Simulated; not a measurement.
Results of HSE06+SOC (plane waves, PAW) for LaAlO3 (R-3c, No. 167; start mp-2920; structure not from a measured cell).

Input file:

Input:
```yaml
crystal:
  lattice:
    - [2.6766416684, 1.5453597878, 4.3495483781]
    - [-2.6766416684, 1.5453597878, 4.3495483781]
    - [0.0, -3.0907195756, 4.3495483781]
  atoms:
    - { symbol: La, position: [0.25, 0.25, 0.25] }
    - { symbol: La, position: [0.75, 0.75, 0.75] }
    - { symbol: Al, position: [0.0, 0.0, 0.0] }
    - { symbol: Al, position: [0.5, 0.5, 0.5] }
    - { symbol: O, position: [0.7859044534, 0.25, 0.7140955466] }
    - { symbol: O, position: [0.2140955466, 0.75, 0.2859044534] }
    - { symbol: O, position: [0.7140955466, 0.7859044534, 0.25] }
    - { symbol: O, position: [0.2859044534, 0.2140955466, 0.75] }
    - { symbol: O, position: [0.25, 0.7140955466, 0.7859044534] }
    - { symbol: O, position: [0.75, 0.2859044534, 0.2140955466] }
basis:
  ecutwfc: 460
  ecutrho_ratio: 4
  xc_grid: 2
kpoints:
  mp_grid: { grid: [6, 6, 6] }
hamiltonian:
  xc: hse06
  dispersion: none
  pseudopotentials: { kind: paw }
scf:
  occupations: { method: fermi_dirac, width: 0.01 }
  convergence: { dr2_threshold: 0.000000001 }
output:
  forces: true
  stress: true
  eigenvalues: true
magnetization:
  noncollinear: true
  spin_orbit: true
```

Q: How many irreducible k-points, plane waves at Γ does the program set up, and what pressure does the run end with?

A: 32 irreducible k-points, 2421 plane waves at Γ; P = 0.84 GPa, so the cell is compressed and would expand at this level.

Output (set-up and result lines):

```
WARN output.stress: scf.exx.energy_threshold = 1e-6 eV is looser than the 1e-7 eV advised for a stress under a hybrid functional (1e-8 eV for each atom of the …
Crystal: 10 atoms, lattice volume = 107.948 Å³
Basis set: ecut = 460 eV, 2421 PW (Γ), exchange–correlation on 80×80×80 points (8 copies of the dense FFT grid, shifted against one another)
Bands: 84, of which v1, the nominal top of the filled ones, is band 64 counted from 1 (63 counted from 0)
Symmetry: 12 space group operations + 12 with time reversal
k-points: 32 of 216
Initial density: superposition of atomic densities (chi_scale 0.1, normalization cell, long waves kept (reshape's long-wave potential 0.00 eV rms))
Crystal: 10 atoms, lattice volume = 107.948 Å³
Initial density: handed on by an earlier stage of this run
Crystal: 10 atoms, lattice volume = 107.948 Å³
SCF 3 converged in 7 iterations: F = -17004.145120 eV  dr2 = 1.94e-10
Crystal: 10 atoms, lattice volume = 107.948 Å³
SCF 4 converged in 2 iterations: F = -17004.145120 eV  dr2 = 9.49e-11
Free energy (F): -17004.145120 eV
Internal energy: -17004.145120 eV  (E = F + TS)
E sigma→0 (E₀):  -17004.145120 eV
Fermi energy:    13.159981 eV
--- Forces (eV/Å), atoms counted from 1 ---
  atom   1  La    -0.00000000     0.00000000     0.00000000
  atom   2  La     0.00000000     0.00000000     0.00000000
  atom   3  Al     0.00000000     0.00000000    -0.00000000
  atom   4  Al     0.00000000     0.00000000    -0.00000000
  atom   5  O     -0.01057475    -0.01831600    -0.00000000
  atom   6  O      0.01057475     0.01831600     0.00000000
  atom   7  O      0.02114949     0.00000000     0.00000000
  atom   8  O     -0.02114949     0.00000000     0.00000000
  atom   9  O     -0.01057475     0.01831600     0.00000000
  atom  10  O      0.01057475    -0.01831600    -0.00000000
--- Stress (GPa, compression-positive) ---
        0.834290       0.000000      -0.000000
        0.000000       0.834290      -0.000000
        0.000000      -0.000000       0.857729
  P = ⅓ Tr σ = 0.8421 GPa (8.421 kbar)
```

The PAW data were made under PBE.

Note: cell and atoms aren't relaxed at this level (largest force 0.02 eV/Å, pressure 0.8 GPa).

Cost on a shared machine: about 60 core-minutes (a rough figure).

A start named mp-… is a Materials Project structure, which can be a computed phase never made.
